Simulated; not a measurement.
Take Cd in the hcp (Mg type) structure (space group P6_3/mmc, No. 194; a = 2.9619 Å, c = 5.7983 Å; close-packed planes stacked along the Cartesian z axis) as the base.

Computed with r2SCAN, PAW, 500 eV (no spin-orbit coupling).

One change was made to it. Results:

```
quantity                             base       after
-----------------------------  ----------  ----------
c/a ratio                           1.958       1.706
shortest interatomic distance     2.962 Å     3.318 Å
density                        8.47 g/cm³  7.31 g/cm³
```

Task: Which of these changes matches the shifts?
A) Cd → Bi
B) Cd → Sn
C) Cd → Re

Result: B, Cd → Sn. For comparison, the c/a ratio in the other runs: Cd → Re gives 1.618; Cd → Bi gives 1.669.

Whether these cells are dynamically stable was not tested. As relaxed here, Sn is a hypothetical phase, not in the database extracts checked. All final runs are without spin polarisation. Re stays hcp on relaxing, though its c/a ratio falls far below that of Cd. This is not the structure that Bi has at room temperature and ambient pressure.
